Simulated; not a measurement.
## Input and output of a self-consistent single point for HfZn2 (Fd-3m, 6 atoms in the cell) (unnamed code)

Computed with LDA (PW92), PAW files made with PBE (plane waves; the unnamed code).

The input file:

Unnamed-code input:
```yaml
crystal:
  lattice:
    - [0.000000, 3.555637, 3.555637]
    - [3.555637, 0.000000, 3.555637]
    - [3.555637, 3.555637, 0.000000]
  atoms:
    - { symbol: Hf, position: [0.750000, 0.750000, 0.750000], spin: 1.0 }
    - { symbol: Hf, position: [0.500000, 0.500000, 0.500000], spin: 1.0 }
    - { symbol: Zn, position: [0.125000, 0.125000, 0.625000] }
    - { symbol: Zn, position: [0.125000, 0.625000, 0.125000] }
    - { symbol: Zn, position: [0.125000, 0.125000, 0.125000] }
    - { symbol: Zn, position: [0.625000, 0.125000, 0.125000] }
kpoints:
  mp_grid:
    grid: [5, 5, 5]
hamiltonian:
  xc: lda
  pseudopotentials:
    paw: { folder: ./paw }
    kind: paw
magnetization:
  spin_polarized: true
scf:
  occupations:
    method: fermi_dirac
    width: 0.1
output:
  forces: true
  eigenvalues: true
  stress: true
```

The program printed (abridged):

```
WARN basis.ecutwfc = 420 eV, the default
WARN dft: RAYON_NUM_THREADS=1 ignored (pool sized by the plan → 1); use --threads N
Pseudopotentials: kind: paw
Pseudopotential: Hf, paw, valence charge 26
Pseudopotential: Zn, paw, valence charge 12
Crystal: 6 atoms, lattice volume = 89.905 Å³
Basis set: ecut = 420 eV, 1807 PW (Γ)
Bands: 62, of which v1, the nominal top of the filled ones, is band 50 counted from 1 (49 counted from 0)
Symmetry: 48 space group operations
Space group: Fd-3m (ITA 227), of the structure as read, at distance tolerance 4.5e-5 Å
Magnetic group: BNS 227.128 (UNI 1630), of the structure as read, at distance tolerance 4.5e-5 Å
k-points: 10 of 125
PAW frozen core: Hf, regenerated for the run's functional, and the local potential with it
PAW frozen core: Zn, regenerated for the run's functional, and the local potential with it
Initial density: superposition of atomic densities (chi_scale 0.1, normalization cell)
Starting moments: Σ|m| = 2 μB on 2 of 6 sites
Initial wavefunctions: pseudopotential atomic-orbital guess
Eigensolver: davidson
Functional: x = slater, c = lda
SCF iter   1: F=—  HF=-43943.261747 eV  |F-HF|=—  |Δ(HF+E_count)|=         —  Δρ=4.93e-2 (↑4.90e-2 ↓4.93e-2)  dr2=6.50e0  dr2_m=1.18e-1  M=0.730 μB ∫|m|=0.731 μB  β_m=0.30  ethr=3.10e-3  ⟨swp⟩=5.8  Hψ=4828  notcnv=0  defer=12
Mixer restart at iter 1: flushing history
all-band conjugate gradients solve this SCF's bands
preconditioner: auto → Kerker (q_TF=auto, 2.777 Å⁻¹)
spin=Collinear: Kerker preconditioning applied to the charge; magnetization (m = ρ↑ − ρ↓) channel mixes plain (no charge-response kernel on spin).
SCF iter   2: F=—  HF=-43942.096251 eV  |F-HF|=—  |Δ(HF+E_count)|=    1.17e0  Δρ=2.04e-2 (↑2.04e-2 ↓1.92e-2)  dr2=1.39e0  dr2_m=6.08e-2  M=0.695 μB ∫|m|=0.696 μB  β_m=0.37  ethr=3.10e-3  ⟨swp⟩=2.1  Hψ=2185  notcnv=0  defer=40
SCF iter   3: F=—  HF=-43941.798976 eV  |F-HF|=—  |Δ(HF+E_count)|=   2.97e-1  Δρ=1.16e-2 (↑1.16e-2 ↓1.11e-2)  dr2=5.16e-1  dr2_m=2.03e-2  M=0.611 μB ∫|m|=0.613 μB  β_m=0.55  ethr=1.39e-3  ⟨swp⟩=2.0  Hψ=1568  notcnv=0  defer=40
SCF iter   4: F=—  HF=-43941.648737 eV  |F-HF|=—  |Δ(HF+E_count)|=   1.50e-1  Δρ=5.49e-3 (↑5.25e-3 ↓5.49e-3)  dr2=3.90e-2  dr2_m=8.63e-4  M=0.404 μB ∫|m|=0.410 μB  β_m=0.77  ethr=5.16e-4  ⟨swp⟩=2.2  Hψ=2070  notcnv=0  defer=40
SCF iter   5: F=—  HF=-43941.676894 eV  |F-HF|=—  |Δ(HF+E_count)|=   2.82e-2  Δρ=2.09e-3 (↑2.09e-3 ↓2.06e-3)  dr2=5.82e-3  dr2_m=5.92e-4  M=0.264 μB ∫|m|=0.268 μB  β_m=0.63  ethr=3.90e-5  ⟨swp⟩=2.1  Hψ=2650  notcnv=0  defer=40
SCF iter   6: F=—  HF=-43941.666880 eV  |F-HF|=—  |Δ(HF+E_count)|=   1.00e-2  Δρ=1.10e-3 (↑1.10e-3 ↓7.47e-4)  dr2=1.21e-3  dr2_m=5.33e-4  M=0.223 μB ∫|m|=0.226 μB  β_m=0.78  ethr=5.82e-6  ⟨swp⟩=3.0  Hψ=2429  notcnv=0  defer=40
SCF iter   7: F=—  HF=-43941.667325 eV  |F-HF|=—  |Δ(HF+E_count)|=   4.44e-4  Δρ=5.92e-4 (↑5.92e-4 ↓5.23e-4)  dr2=6.93e-5  dr2_m=2.33e-4  M=0.167 μB ∫|m|=0.169 μB  β_m=0.89  ethr=1.21e-6  ⟨swp⟩=2.0  Hψ=1965  notcnv=0  defer=40
SCF iter   8: F=—  HF=-43941.667783 eV  |F-HF|=—  |Δ(HF+E_count)|=   4.58e-4  Δρ=3.23e-4 (↑2.90e-4 ↓3.23e-4)  dr2=1.76e-5  dr2_m=7.42e-5  M=0.098 μB ∫|m|=0.100 μB  β_m=0.94  ethr=6.93e-8  ⟨swp⟩=2.5  Hψ=2495  notcnv=0  defer=40
SCF iter   9: F=—  HF=-43941.667996 eV  |F-HF|=—  |Δ(HF+E_count)|=   2.14e-4  Δρ=7.67e-5 (↑7.67e-5 ↓6.67e-5)  dr2=1.28e-5  dr2_m=1.90e-6  M=0.014 μB ∫|m|=0.015 μB  β_m=0.97  ethr=1.76e-8  ⟨swp⟩=3.1  Hψ=2713  notcnv=0  defer=40
SCF iter  10: F=—  HF=-43941.667998 eV  |F-HF|=—  |Δ(HF+E_count)|=   1.57e-6  Δρ=5.89e-5 (↑5.89e-5 ↓5.47e-5)  dr2=5.79e-6  dr2_m=9.79e-7  M=0.011 μB ∫|m|=0.011 μB  β_m=0.99  ethr=1.28e-8  ⟨swp⟩=2.1  Hψ=2088  notcnv=0  defer=40
SCF iter  11: F=—  HF=-43941.667999 eV  |F-HF|=—  |Δ(HF+E_count)|=   1.12e-6  Δρ=1.81e-5 (↑1.73e-5 ↓1.81e-5)  dr2=7.11e-7  dr2_m=2.58e-8  M=0.002 μB ∫|m|=0.002 μB  β_m=0.84  ethr=5.79e-9  ⟨swp⟩=2.0  Hψ=2212  notcnv=0  defer=40
SCF iter  12: F=—  HF=-43941.667999 eV  |F-HF|=—  |Δ(HF+E_count)|=   3.73e-7  Δρ=7.61e-6 (↑6.89e-6 ↓7.61e-6)  dr2=9.96e-8  dr2_m=1.97e-9  M=0.001 μB ∫|m|=0.001 μB  β_m=0.82  ethr=7.11e-10  ⟨swp⟩=2.3  Hψ=1933  notcnv=0  defer=40
SCF iter  13: F=—  HF=-43941.667999 eV  |F-HF|=—  |Δ(HF+E_count)|=   6.56e-8  Δρ=1.42e-6 (↑1.42e-6 ↓1.40e-6)  dr2=8.83e-9  dr2_m=2.26e-11  M=-0.000 μB ∫|m|=0.000 μB  β_m=0.91  ethr=9.96e-11  ⟨swp⟩=2.2  Hψ=2268  notcnv=0  defer=40
SCF iter  14: F=-43941.667999 eV  HF=-43941.667999 eV  |F-HF|=5.38e-10  |Δ(HF+E_count)|=   2.84e-9  Δρ=4.36e-7 (↑4.34e-7 ↓4.36e-7)  dr2=5.89e-10  dr2_m=5.88e-13  M=-0.000 μB ∫|m|=0.000 μB  ethr=8.83e-12  ⟨swp⟩=9.6  Hψ=5251  notcnv=0
SCF 1 converged in 14 iterations: F = -43941.667999 eV  dr2 = 5.89e-10
WARN: the starting moments were not kept: the SCF closed with an absolute magnetisation of 3.3e-6 μB, where they sum to 2 μB in size (2 sites) …
SCF converged after 14 iterations
Magnetization: -0.0000 μB (50.0000 up, 50.0000 down)
Absolute magnetization: 0.0000 μB (∫|ρ↑−ρ↓|, with the PAW one-centre terms)
Spin contamination: 0.0000 ħ² per cell (⟨S²⟩ above its minimum at these occupations)
Per-site moments (μB) at R_I (Å): [(-8.812736856874014e-7, 1.216123612657068), (-8.812736844942006e-7, 1.216123612657068), (-4.087169162996218e-8, 1.0371137015818392), (-4.08716910386835e-8, 1.0371137015818392), (-4.087169122755554e-8, [...]
Free energy (F): -43941.667999 eV
Harris-Foulkes:  -43941.667999 eV  (|F-HF|=5.38e-10)
Internal energy: -43941.468854 eV  (E = F + TS)
E sigma→0 (E₀):  -43941.568426 eV
Entropy (-TS):   -0.199145 eV (-33.191 meV/atom)
Fermi energy:    16.107295 eV
--- Per-component energies (eV) ---
  E_band       = 332.355838
  E_kinetic    = 1426.483825
  E_local      = -18952.284641  (includes V_loc(G=0)·N_el)
  E_nonlocal   = 3410.862906
  E_hartree    = 8488.232485
  E_xc         = -849.368968
  E_vxc        = -728.817571  (∫ρ·V_xc dr)
  E_paw        = -22195.474203  (= ΣΔE_a)
  E_vpaw       = -1800.354695  (= ΣTr[D̂ρ^β])
  E_aug_tail   = -0.000766  (compensation charges beyond the density's cutoff)
  E_ewald      = -15281.062241
  E_core_change = 11.142750  (= ΣΔE_core)
  E_smearing   = -0.199145  (= −TS)
  E_closure    = 0.000000  (closes the sum)
  Σ components = -43941.667999   (vs F -43941.667999, Δ=0.00e0)
--- Forces (eV/Å), atoms counted from 1 ---
  atom   1  Hf    -0.00000000     0.00000000     0.00000000
   [... zero for the other atoms too ...]
  max |Σ_I F_I| component: 1.39e-17 eV/Å
--- Stress (GPa, compression-positive) ---
        1.935847       0.000000       0.000000
        0.000000       1.935847       0.000000
       -0.000000       0.000000       1.935847
  P = ⅓ Tr σ = 1.9358 GPa (19.358 kbar)
  The stress holds the Pulay correction. Without it, at fixed plane waves, as pw.x and ABINIT print it: P = 1.8846 GPa
--- Band table (eV; the first three rows and the last of 20) ---
  k-point 0 ↑: bands = ["-45.5150", "-45.4553", "-14.3023", "-14.3023", "-14.3023", "-14.0124", "-14.0124", "-14.0124", "4.4853", "4.4987", "4.4987", "4.4987", "4.4991", "4.4991", "4.4991", "4.5263", "4.5263", "4.5263", "4.5395", "4.5395", "4.5395", [...]
  k-point 1 ↑: bands = ["-45.5108", "-45.4594", "-14.3141", "-14.3141", "-14.3013", "-14.0172", "-14.0005", "-14.0005", "4.4882", "4.4945", "4.4945", "4.4984", "4.5004", "4.5075", "4.5075", "4.5223", "4.5223", "4.5253", "4.5381", "4.5381", "4.5396", [...]
  k-point 2 ↑: bands = ["-45.5020", "-45.4682", "-14.3314", "-14.3314", "-14.3026", "-14.0217", "-13.9828", "-13.9828", "4.4917", "4.4979", "4.4980", "4.4980", "4.5037", "4.5070", "4.5070", "4.5234", "4.5234", "4.5236", "4.5320", "4.5320", "4.5397", [...]
  k-point 9 ↓: bands = ["-45.4926", "-45.4777", "-14.3714", "-14.3582", "-14.2079", "-14.1141", "-13.9574", "-13.9466", "4.4922", "4.4966", "4.4984", "4.5031", "4.5069", "4.5100", "4.5109", "4.5195", "4.5201", "4.5238", "4.5300", "4.5315", "4.5344", [...]
```

The run converged in 14 iterations.

The starting cell comes from a database of computed structures (which also holds hypothetical and non-ambient phases and stackings), without a prior relaxation at this level. Its lattice was rescaled by a random factor within 2.5 % of one. Spin-orbit coupling is off. The starting moments vanished: the run ended non-magnetic. The program warned that a starting moment was not kept. The unnamed code's pressure includes its estimate of the finite-basis (Pulay) stress.
